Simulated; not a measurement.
Functionals compared on a 2x2 cell of the unreconstructed (001) surface of NbP (cut with top plane P), in the program (plane waves, PAW). The structure was relaxed with PBE; the other rows are single points on it. Cutoff 420 eV (500 eV for r2SCAN).

Set-up: 28 atoms, 8.5 Å thick at the start (thin: gaps and levels are the slab's own); mesh 4x4x1; 0.1 eV smearing; dipole correction on; 12 atoms held, the rest relaxed; start symmetry kept, larger cells not searched; no spin, no spin-orbit, no U. These notes are the PBE run's.

| functional | work function of the top face (eV) | rough cost of the single point |
|---|---|---|
| PBE | 5.27 | – |
| RPBE | 5.18 | very roughly 100 core-seconds |
| r2SCAN | ___ | about 4 core-minutes (a rough figure) |

Complete the blanks.


- r2SCAN, work function of the top face (eV): 5.43

The program is a quantum-chemistry and plane-wave code.
